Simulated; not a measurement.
Starting structure for a constructed model of the (111) surface of fcc Au, a layer of Pd in place of the third plane (bottom of the slab: a bare face, its two planes held).

```
CELL_PARAMETERS angstrom
      2.93959     0.00000     0.00000
     -1.46980     2.54576     0.00000
      0.00000     0.00000    28.50000
ATOMIC_POSITIONS crystal
  Au 0.33333 0.66667 0.28883
  Au 0.66667 0.33333 0.37304
  Au 0.00000 0.00000 0.45726
  Pd 0.33333 0.66667 0.54211
  Au 0.66667 0.33333 0.62696
  Au 0.00000 0.00000 0.71117
```

The numbers are results of PBE (plane waves to 420 eV, PAW), not measurements.

Set-up: 6 atoms, 12.0 Å thick at the start; mesh 15x15x1; 0.1 eV smearing; dipole correction on; 2 atoms held, the rest relaxed; symmetry of the start imposed; no spin, no spin-orbit, no U. Held atoms (counted from 1): 1, 2.

Problem. Which atoms move most when this structure relaxes, how far, and what energy is gained?

Solution. the energy falls by 0.098 eV. In PBE it is, or lies within 0.01 eV a 1x1 cell of, the lowest of the 2 structures of its composition computed so far; larger cells were not tried. Moves over a fifth of the largest (Å, atoms counted from 1):

| atom | Δx | Δy | Δz |
|---|---|---|---|
| Au5 | 0.00 | 0.00 | -0.33 |
| Au6 | 0.00 | 0.00 | -0.32 |
| Pd4 | 0.00 | 0.00 | -0.18 |

Path of the relaxation:

```json
[
 {"step": "1", "E − E_final (eV)": "0.098", "largest force component (eV/Å)": "0.595"},
 {"step": "2", "E − E_final (eV)": "0.042", "largest force component (eV/Å)": "0.352"},
 {"step": "3", "E − E_final (eV)": "0.001", "largest force component (eV/Å)": "0.121"},
 {"step": "4", "E − E_final (eV)": "0.000", "largest force component (eV/Å)": "0.015"},
 {"step": "5", "E − E_final (eV)": "0.000", "largest force component (eV/Å)": "0.015"}
]
```
